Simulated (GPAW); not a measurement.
## Several settings converged on a (100) slab of MgB2 (cut from a parent of space group no. 191; 6 atoms in the cell)

```yaml
crystal:
  lattice:
    - [3.10545, 0.00000, 0.00000]
    - [0.00000, 3.53760, 0.00000]
    - [0.00000, 0.00000, 18.48239]
  atoms:
    - { symbol: Mg, position: [0.25000, 0.00000, 0.42724] }
    - { symbol: B, position: [0.75000, 0.50000, 0.37874] }
    - { symbol: B, position: [0.75000, 0.50000, 0.47575] }
    - { symbol: Mg, position: [0.75000, 0.00000, 0.57276] }
    - { symbol: B, position: [0.25000, 0.50000, 0.52425] }
    - { symbol: B, position: [0.25000, 0.50000, 0.62126] }
```

Base method: PBEsol, real-space grid, GPAW PAW datasets PBEsol (made by gpaw-setup) (GPAW 25.7.0).

Base settings: mode = fd; h = 0.18 Å; xc = PBEsol; kpts = 5 4 1; mesh shift (steps) = 0 0 0; occupations.name = fermi-dirac; occupations.width = 0.1 eV; nbands = -10; symmetry.symmorphic = false; symmetry.tolerance = 0.0005.

**The vacuum**

The mesh stays at the base's, so the ladder's end is converged at best in this setting alone.

Only quantities that move along the ladder and can be compared are tabulated.

| vacuum between outermost atoms (Å) | free energy less the last step's (meV/atom) | largest difference of a force vector from the last step's (eV/Å) |
|---|---|---|
| 3.0 | -11.91 | 0.423 |
| 5.0 | 1.84 | 0.033 |
| 7.0 | -0.01 | 0.002 |
| 14.0 | -0.09 | 0.018 |
| 30.0 | 0.00 | 0.000 |

Smallest vacuum between outermost atoms (Å) that holds the forces within 0.02 eV/Å: not settled: the last two steps still differ by 0.018 eV/Å, over half the tolerance, so the ladder does not show it. The real-space grid also shifts against the atoms as the cell grows, so small force differences here need not come from the vacuum.

Smallest vacuum between outermost atoms (Å) that holds the free energy within 0.5 meV/atom of the last step, with all finer ones: 7.0; the step before is off by 1.8 meV/atom.

**The k-point mesh**

Only quantities that move along the ladder and can be compared are tabulated.

```csv
kpts,free energy less the last step's (meV/atom),largest difference of a force vector from the last step's (eV/Å)
2 2 1,126.53,1.144
4 3 1,-0.70,0.135
5 4 1,-8.20,0.059
6 5 1,-0.57,0.209
11 9 1,0.00,0.000
```

Coarsest kpts that holds the forces within 0.02 eV/Å: not settled: the last two steps still differ by 0.21 eV/Å, over half the tolerance, so the ladder does not show it.

Coarsest kpts that holds the free energy within 2 meV/atom of the last step, with all finer ones: 6 5 1; the step before is off by 8.2 meV/atom.

**The real-space grid spacing**

The mesh stays at the base's, so the ladder's end is converged at best in this setting alone.

Only quantities that move along the ladder and can be compared are tabulated.

```tsv
h	free energy less the last step's (meV/atom)	largest difference of a force vector from the last step's (eV/Å)
0.255 Å	46.08	0.614
0.215 Å	6.90	0.083
0.18 Å	3.44	0.014
0.127 Å	0.00	0.000
```

Coarsest h that holds the free energy within 5 meV/atom: not settled: the last two steps still differ by 3.4 meV/atom, over half the tolerance, so the ladder does not show it.

Coarsest h that holds the forces within 0.02 eV/Å: not settled: the last two steps still differ by 0.014 eV/Å, over half the tolerance, so the ladder does not show it.

On the base run: the starting cell has typed, rounded lattice constants, without a prior relaxation at this level. The slab is cut from that crystal, and its faces are unrelaxed. Its lattice was rescaled by up to half a per cent. Spin polarisation is off, though cut faces can carry moments; the slab shows no gap. In the base run, forces exceed 1 eV/Å. Without a gap this mesh is coarse (it stands for a supercell whose shortest in-plane vector is 14 Å).
